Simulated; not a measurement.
# Element substitutions in Ga2O3

Consider Ga₂O₃ in the corundum structure (space group R-3c, No. 167).

```
Ga2O3
1.0
    2.52897     1.46010     4.54140
   -2.52897     1.46010     4.54140
    0.00000    -2.92020     4.54140
Ga O
4 6
Cartesian
  0.00000   0.00000   4.84803
  0.00000   0.00000   1.96406
  0.00000   0.00000   8.77616
  0.00000   0.00000  11.66013
 -0.99589   1.46010   7.94744
 -0.76654  -1.59252   7.94744
  1.76243   0.13242   7.94744
  0.99589  -1.46010   5.67674
  0.76654   1.59252   5.67674
 -1.76243  -0.13242   5.67674
```

Each row replaces one element on all its sites; cell and atoms are relaxed.

Levels (PAW, earlier PAW set): PBE (420 eV, no spin-orbit coupling); r2SCAN (500 eV, no SOC).

The base cell above is that of PBE; each level relaxes its own structures.

```tsv
case	volume per atom, PBE	volume per atom, r2SCAN
Ga → Te	17.35 Å³	16.55 Å³
O → N	10.92 Å³	10.60 Å³
Ga → Al	8.76 Å³	8.49 Å³
```

PBE lies above r2SCAN in every row, by 0.27 Å³ to 0.80 Å³. They put the cases in the same order.

Te2O3 and Al2O3 were run without spin polarisation, Ga2N3 with it. Magnetic states of Te2O3 and other magnetic orders of Ga2N3 were not ruled out. No phonon test of stability was made. As relaxed here, Te2O3 and Ga2N3 are hypothetical phases, not in the database extracts checked. Te2O3 changed shape or symmetry markedly on relaxing and may have left the parent's structure type.
